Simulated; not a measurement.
Functionals compared on OH on the 1x1 (111) surface of fluorite (cut with top plane F), one in a 2x2 cell, started at the site 'top F', in the program (plane waves, PAW). The structure was relaxed with PBE; the other rows are single points on it, each with its references at the same level. Cutoff 420 eV (500 eV for r2SCAN). The points keep PBE's geometry, so the relaxation of a polaron and the settling of charge on one site are left out. All four functionals used the same k-mesh.

Host crystal: fluorite, with a band gap (PBE, scalar-relativistic without spin-orbit coupling).

Set-up: 38 atoms, 8.0 Å thick at the start under the adsorbate (thin: gaps and levels are the slab's own); mesh 3x3x1; 0.01 eV smearing; dipole correction on; 16 atoms held, the rest relaxed; no symmetry held; spin-polarised, ending with about 1.0 μB a cell; orders that need a larger cell were not tried, no spin-orbit, no U, no dispersion correction. It is one chosen start, not shown to be the lowest state of the adsorbate. These notes are the PBE run's. r2SCAN: The program's check for a lower electronic state was not made. HSE06: The program's check for a lower electronic state was not made. Adsorption energies are against H2O(g) − ½ H2(g). A negative adsorption energy means that the adsorbate is more stable on the surface than in its reference.

```csv
functional,adsorption energy (eV),gap of the slab on its k-mesh (eV),highest filled level below the top vacuum level (eV),magnetic moment of the cell (μB)
PBE,2.66,1.53,7.24,1.00
RPBE,2.67,1.63,7.16,1.00
r2SCAN,2.48,2.73,7.72,1.00
HSE06,___,___,___,1.00
```

Q: Fill in the missing entries.

A: 
- HSE06, adsorption energy (eV): 2.73
- HSE06, gap of the slab on its k-mesh (eV): 4.45
- HSE06, highest filled level below the top vacuum level (eV): 8.77

The program is a first-principles code.
